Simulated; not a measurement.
VIr₃ (model structure, from the A15 type, Pm-3n, No. 223), treated with PBEsol (plane waves, PAW).

Numerical settings: plane-wave cutoff 520 eV, 12×12×12 k mesh, Fermi–Dirac smearing 0.05 eV, spin-polarised with parallel moments, scalar-relativistic PAW data made under PBE.

Cell (relaxed at this level):

```
Ir3V
1.0
    4.84774     0.00000     0.00000
    0.00000     4.84774     0.00000
    0.00000     0.00000     4.84774
Ir V
6 2
Direct
  0.25000   0.00000   0.50000
  0.75000   0.00000   0.50000
  0.00000   0.50000   0.25000
  0.00000   0.50000   0.75000
  0.50000   0.25000   0.00000
  0.50000   0.75000   0.00000
  0.00000   0.00000   0.00000
  0.50000   0.50000   0.50000
```
Starting moments (μB, in the order of the record's atoms Ir Ir Ir Ir Ir Ir V V): 0.0 0.0 0.0 0.0 0.0 0.0 2.0 2.0.

Question: Predict the bulk modulus B0.

Answer: 
- bulk modulus B0 = 312 GPa

The run finds no gap.

Note: the starting moments vanished in the run, and other orders were not tried; the bulk modulus is −V dP/dV from two relaxed cells at ±2 % in volume; the cell keeps the symmetry of its start, so it can be a saddle point.

Spin–orbit coupling is not included.

Computed values are for the static lattice.

Computing time: roughly 7 core-minutes.

A model structure was made by putting elements into a prototype or built by hand; it is no filed structure, need not be a known phase, and can be a saddle point held by its symmetry.

The program is an electronic-structure code.
